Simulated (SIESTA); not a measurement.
Convergence study of the k-point mesh for BN (R3m, 2 atoms in the cell)

```xyz
2
Lattice="0.0000 1.7985 1.7985 1.7985 0.0000 1.7985 1.7985 1.7985 0.0000" Properties=species:S:1:pos:R:3 pbc="T T T"
B      0.0289     0.0289     0.0289
N      0.8992     0.8992     0.8992
```

Computed with GGA PBE, numerical atomic orbitals DZP, PseudoDojo PBE standard norm-conserving potentials (rewritten from UPF to PSML) in SIESTA.

Base settings: XC.functional = GGA; XC.authors = PBE; potentials = PseudoDojo PBE standard; PAO.BasisSize = DZP; PAO.EnergyShift = 0.01 Ry; MeshCutoff = 300 Ry; kgrid.MonkhorstPack = 5 5 5; OccupationFunction = FD; ElectronicTemperature = 0.02 eV; MaxSCFIterations = 150.

Only quantities that move along the ladder and can be compared are tabulated.

The starting cell has typed, rounded lattice constants, without a prior relaxation at this level. Its lattice was rescaled by up to half a per cent. One atom was moved a little off its site on purpose. Values carry the incompleteness of an atom-centred basis. In the base run, with a pressure of about 11 GPa the cell is away from its equilibrium volume at this level. In the base run, forces exceed 1 eV/Å. A gap is left out here, as mesh or smearing make it unsure.

| kgrid.MonkhorstPack | free energy less the last step's (meV/atom) | pressure (GPa) | largest difference of a force vector from the last step's (eV/Å) |
|---|---|---|---|
| 3 3 3 | 190.70 | 14.26 | 0.046 |
| 4 4 4 | 39.99 | 11.73 | 0.011 |
| 5 5 5 | 9.19 | 11.20 | 0.003 |
| 6 6 6 | 2.10 | 11.11 | 0.001 |
| 7 7 7 | 0.55 | 11.11 | 0.000 |
| 8 8 8 | 0.17 | 11.09 | 0.000 |
| 9 9 9 | 0.05 | 11.08 | 0.000 |
| 10 10 10 | 0.02 | 11.08 | 0.000 |
| 11 11 11 | 0.01 | 11.08 | 0.000 |
| 12 12 12 | 0.00 | 11.08 | 0.000 |
| 15 15 15 | 0.00 | 11.08 | 0.000 |
| 18 18 18 | 0.00 | 11.08 | 0.000 |
| 22 22 22 | 0.00 | 11.08 | 0.000 |
| 25 25 25 | 0.00 | 11.08 | 0.000 |

Coarsest kgrid.MonkhorstPack that holds the forces within 0.01 eV/Å of the last step, with all finer ones: 5 5 5; the step before is off by 0.011 eV/Å.

Coarsest kgrid.MonkhorstPack that holds the free energy within 0.5 meV/atom of the last step, with all finer ones: 8 8 8; the step before is off by 0.55 meV/atom.

Coarsest kgrid.MonkhorstPack that holds the pressure within 0.1 GPa of the last step, with all finer ones: 6 6 6; the step before is off by 0.12 GPa.
